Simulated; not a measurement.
System: Si-vacancy pair (Si on one host Hf site, one O site vacant) in monoclinic HfO2 (charge state +2). The step: a nearby O atom hops onto the vacant site (Si-vacancy distance between ideal sites 2.05 Å before the hop and 2.07 Å after it); the atom moves 2.79 Å along (0.12, -0.48, 0.21) of the unit cell; the moving atom starts with neighbours Hf at 2.16, Hf at 2.23; Si at 1.76 Å and ends with Hf at 2.19; Si at 1.69 Å. A PBE band (plane-wave PAW, the Γ point alone, 96 host sites, 73 SCF runs with any check of the saddle's order, static, no finite-size correction) gives a forward barrier of 1.21 eV. The saddle point's order was not checked. The charge state is imposed; whether it is stable for some Fermi level was not computed. Forms of the defect that were not tried may lie lower. The start lies 0.31 eV above the lowest site run (PBE).

Single points at the band's start and saddle point can refine it. Rough cost of one point, in units of the band's mean SCF on the same machine:

```json
[
 {"Level": "PBE, a 2×2×2 k-point mesh shifted by half a step", "Cost of one point": "about 10"},
 {"Level": "r2SCAN at 500 eV, the Γ point alone", "Cost of one point": "about 3"}
]
```

Q: Which of these move the barrier by more than 0.1 eV, and how far does each move it?

A: Not one does. PBE, a 2×2×2 k-point mesh shifted by half a step: -0.01 eV; r2SCAN at 500 eV, the Γ point alone: +0.08 eV. Each functional is compared with PBE at the same k-points.

The program is an electronic-structure code.
